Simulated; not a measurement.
**BaBrF (P4/nmm, No. 129, 6 atoms in the cell; start COD 9011174)**

Method: G0W0@PBEsol (plane waves, hard PAW, contour deformation, complete-basis limit).

Numerical settings: largest k mesh 4×4×2 (not extrapolated in the mesh).

Cell (measured lattice):

Space group P4/nmm, origin choice 1 (No. 129); a = 4.508 Å, b = 4.508 Å, c = 7.441 Å, α = 90.00°, β = 90.00°, γ = 90.00°

```tsv
atom	site	symmetry	x	y	z
Ba	2c	4mm	0.5000	0.0000	0.1911
Br	2c	4mm	0.0000	0.5000	0.3503
F	2a	-4m2	0.0000	0.0000	0.0000
```

* **band gap**: 7.33 eV

Note: the file's cell can be that of a phase stable at another temperature; cell and atoms aren't relaxed at this level; the gap holds a correction of +0.46 eV to the complete basis.

Spin–orbit coupling is not included.

The program is a quantum-chemistry and plane-wave code.
